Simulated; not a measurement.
Problem. Name crystals whose band gap lies between 0.9 and 1.4 eV and whose hole conductivity mass lies between 0.76 and 1.19 mₑ, by the program with r2SCAN, rigid bands.

Solution. Many crystals can fit; among those computed here:
- FeP₄ (C222_1): 1.12 eV, 0.95 mₑ

Masses are for dilute carriers at 300 K, harmonic means over directions unless an axis is named. Spin-orbit coupling is left out.

Formula and space group known from diffraction (Crystallography Open Database), not checked to be the room-temperature form: FeP4 (C222_1). Treated as nonmagnetic, magnetic states not searched for: FeP4 (C222_1).
